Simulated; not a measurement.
## PBE against r2SCAN: Sn, Sn → C

Take Sn (space group I4_1/amd, No. 141; a = 5.947 Å, c = 3.212 Å) as the base.

(Cell as relaxed with PBE.)

Levels (PAW, earlier PAW set): PBE (420 eV, no SOC); r2SCAN (500 eV, no spin-orbit coupling).

Each level relaxes its own structure.

```csv
base,PBE,r2SCAN
volume per atom,28.40 Å³,27.60 Å³
lattice parameter a,5.947 Å,5.888 Å
band gap,zero,zero
```

Modification: C takes the place of Sn on all its sites; the structure is relaxed again.

```json
[
 {"quantity": "band gap", "PBE": "4.13 eV", "r2SCAN": "4.36 eV"},
 {"quantity": "hole mass (degenerate bands, along [100])", "PBE": "0.30, 0.30, 0.51 mₑ (at Γ)", "r2SCAN": "0.28, 0.28, 0.47 mₑ (at Γ)"},
 {"quantity": "shortest interatomic distance", "PBE": "1.547 Å", "r2SCAN": "1.542 Å"},
 {"quantity": "gap character", "PBE": "indirect, Γ → Γ–X (71 % along)", "r2SCAN": "indirect, Γ → Γ–X (71 % along)"}
]
```

PBE's band gap lies 0.23 eV below r2SCAN's; PBE's shortest interatomic distance lies 0.005 Å above r2SCAN's (0.3 %); the two agree on the gap character. Neither level is exact; r2SCAN is the comparison here, not a measurement.

Masses are band curvatures over ±0.01 Å⁻¹ around the edge. Whether these cells are dynamically stable was not tested. C (to Fd-3m) changed shape or symmetry markedly on relaxing and may have left the parent's structure type. Labels are those of the standard path for the cell's own space group.
